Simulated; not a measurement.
Subject: the formation energy of FeGe (P2₁3) from the elements. Reaction: Ge (diamond) + Fe (bcc) → FeGe (P2₁3). Negative: the products are lower in energy. The value is per atom of the solid.

FeGe (P2₁3), 8 atoms in the cell; spin state with PBE: parallel moments, net moment 4.2 μB a cell, k-point mesh 8×8×8 on the run's own vectors.
```xyz
8
Lattice="4.6642 0.0000 0.0000 0.0000 4.6642 0.0000 0.0000 0.0000 4.6642" Properties=species:S:1:pos:R:3 pbc="T T T"
Fe     0.6280     0.6280     0.6280
Fe     1.7041     4.0361     2.9601
Fe     2.9601     1.7041     4.0361
Fe     4.0361     2.9601     1.7041
Ge     3.9255     3.9255     3.9255
Ge     3.0708     0.7387     1.5934
Ge     1.5934     3.0708     0.7387
Ge     0.7387     1.5934     3.0708
```

Ge (diamond, Fd-3m), 2 atoms in the cell, k-point mesh 10×10×10 on the run's own vectors. Conventional cell: a = 5.7599 Å, b = 5.7599 Å, c = 5.7599 Å, α = 90.00°, β = 90.00°, γ = 90.00°.

Fe (bcc, Im-3m), 1 atom in the cell; spin state with PBE: net moment 2.2 μB a cell, k-point mesh 30×30×30 on the run's own vectors. Conventional cell: a = 2.8320 Å, b = 2.8320 Å, c = 2.8320 Å, α = 90.00°, β = 90.00°, γ = 90.00°.

All numbers come from an electronic-structure code, plane waves with PAW, the program's default PAW set, cutoff 420 eV. The structures are at rest with PBE. Neutral cells; Fermi-Dirac smearing of at most 0.10 eV in the solids, energies taken to zero width. A dispersion term (D3(BJ), or D4 for r2SCAN) was computed beside these levels and is taken off wherever the name lacks it. No zero-point or thermal terms. The structures are the rest points that the relaxations reached, not proven lowest. Spin states are those reached from the starting moments, not proven ground states. Where moments are parallel, another order may lie lower.

Question: What is the computed value (PBE)?

Answer: -0.09 eV/atom, for Ge (diamond) + Fe (bcc) → FeGe (P2₁3).
